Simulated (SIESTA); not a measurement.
Worked example: self-consistent single point of a (001) slab of Li2ZrN2 (cut from a parent of space group no. 164; 5 atoms in the cell) in SIESTA.

Method: GGA PBEsol, numerical atomic orbitals DZP, PseudoDojo PBEsol standard norm-conserving potentials (rewritten from UPF to PSML) run with SIESTA 5.4.2.

```
CELL_PARAMETERS angstrom
      3.28815     0.00000     0.00000
     -1.64407     2.84762     0.00000
      0.00000     0.00000    18.18102
ATOMIC_POSITIONS crystal
  Li 0.66667 0.33333 0.61498
  Li 0.33333 0.66667 0.38502
  Zr 0.00000 0.00000 0.50000
  N  0.66667 0.33333 0.43312
  N  0.33333 0.66667 0.56688
```

Reference input (self-consistent single point, DFT, GGA PBEsol, numerical atomic orbitals DZP, PseudoDojo PBEsol standard norm-conserving potentials (rewritten from UPF to PSML)): XC.functional = GGA; XC.authors = PBEsol; potentials = PseudoDojo PBEsol standard; PAO.BasisSize = DZP; PAO.EnergyShift = 0.01 Ry; MeshCutoff = 300 Ry; kgrid.MonkhorstPack = 8 8 1; OccupationFunction = FD; ElectronicTemperature = 232.09 K; PAO.Polarization.NonPerturbative = true; MaxSCFIterations = 150; SCF.Mixer.Method = Pulay. This run's input differs from it in these lines:

```diff
@@ -31,3 +31,3 @@
 PAO.Polarization.NonPerturbative true
-MeshCutoff                   300 Ry
+MeshCutoff                   180 Ry
 %block kgrid.MonkhorstPack
```

Output, abridged:

```
        iscf     Eharris(eV)        E_KS(eV)     FreeEng(eV)     dDmax    Ef(eV) dHmax(eV)
   scf:    1    -2293.357771    -2323.581828    -2323.581828  1.945033 -6.483363 14.572037
   scf:    2    -2336.427054    -2331.558779    -2331.558779  0.130228 -5.659129  6.539470
   scf:    3    -2331.878727    -2332.392654    -2332.392654  0.117121 -3.947036  1.805444
   scf:    4    -2332.476056    -2332.570075    -2332.570075  0.058032 -4.034280  0.764871
   scf:    5    -2331.051647    -2332.111660    -2332.111660  0.101708 -3.179514  2.536432
   [... 5 lines left out ...]
   scf:   11    -2332.614860    -2332.614851    -2332.614851  0.000194 -3.627377  0.005020
   scf:   12    -2332.614852    -2332.614852    -2332.614852  0.000025 -3.626534  0.002216
   scf:   13    -2332.614852    -2332.614852    -2332.614852  0.000018 -3.625836  0.000061
   scf:   14    -2332.614852    -2332.614852    -2332.614852  0.000002 -3.625832  0.000003
SCF Convergence by DM+H criterion
max |DM_out - DM_in|         :     0.0000022366
max |H_out - H_in|      (eV) :     0.0000026763
SCF cycle converged after 14 iterations

Using DM_out to compute the final energy and forces

siesta: E_KS(eV) =            -2332.6149

siesta: E_KS - E_eggbox =     -2332.6149

siesta: Atomic forces (eV/Ang):
     1   -0.000165    0.000095   -0.161797
     2    0.000165   -0.000095    0.161797
     3   -0.000000   -0.000000    0.000000
     4   -0.000431    0.000249   -0.052366
     5    0.000431   -0.000249    0.052366
   Tot    0.000000   -0.000000   -0.000000
   Max    0.161797
   Res    0.062098    sqrt( Sum f_i^2 / 3N )
   Max    0.161797    constrained

Stress tensor Voigt[x,y,z,yz,xz,xy] (kbar):       23.81       24.15        4.73        0.00       -0.00        0.29
   [... lines left out ...]
siesta: FreeEng =     -2332.614852
siesta: Cell volume =        170.235746 Ang**3
siesta:         -17.56324635        -15.83642136  kBar
   [... lines left out ...]

mulliken: Qtot =       28.000

Mulliken Atomic Populations:
Atom #   charge [q] valence [e]  Species
     1     0.236884    2.763116  Li
     2     0.236884    2.763116  Li
     3     1.104396   10.895604  Zr
     4    -0.789082    5.789082  N
     5    -0.789082    5.789082  N
 Total     0.000000

siesta: Electric dipole (a.u.)  =   -0.000000   -0.000000   -0.000000
siesta: Electric dipole (Debye) =   -0.000000   -0.000000   -0.000000
```

The run converged in 14 iterations. Against the reference run the free energy drops by 3.9 meV/atom, the largest force hardly changes (0.160 to 0.162 eV/Å) and the gap on the mesh hardly changes (1.255 to 1.254 eV).

The starting cell comes from a database of computed structures (which also holds hypothetical and non-ambient phases and stackings), without a prior relaxation at this level. The slab is cut from that crystal, and its faces are unrelaxed. Its lattice was rescaled by up to half a per cent. Spin polarisation is off, though cut faces can carry moments; a gap of a slab can lie between surface states. Values carry the incompleteness of an atom-centred basis.
